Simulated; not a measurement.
For 1T (CdI2-type) MgCl2, PBEsol (plane waves, PAW) gives:

| Quantity | Value |
|---|---|
| equilibrium lattice constant a | 3.620 Å |
| lattice parameter c | 6.354 Å |

Problem. What does PBE-D4 (plane waves, PAW) give for the same quantities?

Solution. 
- lattice constant a: 3.632 Å (goes up by 0.3 %)
- lattice parameter c: 5.921 Å (falls by 6.8 %)

Changes are worked out from the printed values.

Unless a cell is named, each level is at its own relaxed cell (PBEsol 24.04, PBE-D4 22.55 Å³/atom).

Caveats: the cell comes from a level without a dispersion term, which matters for the spacing of layers, chains or molecules (PBEsol). The program's density-functional and Hartree–Fock values are scalar-relativistic unless marked +SOC, with PAW data made under PBE.
